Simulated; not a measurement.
Base system: Mg2Sn (space group Fm-3m, No. 225; a = 6.818 Å; relaxed with 0.1 eV smearing). Axes: x, y, z lie along the cube axes.

Level of theory: PBE (PAW; 420 eV plane waves; without spin-orbit coupling).

Perturbation: uniaxial strain ε_zz = −0.50 %, all other strain components held at zero; the atoms relax in the strained cell.

### Question
Predict the new stress and energy relative to the base.

### Answer
The stress (xx, yy, zz, yz, xz, xy; compression positive) comes out as (0.1, 0.1, 0.4, 0.0, 0.0, 0.0) GPa; the energy hardly moves.

Whether these cells are dynamically stable was not tested.
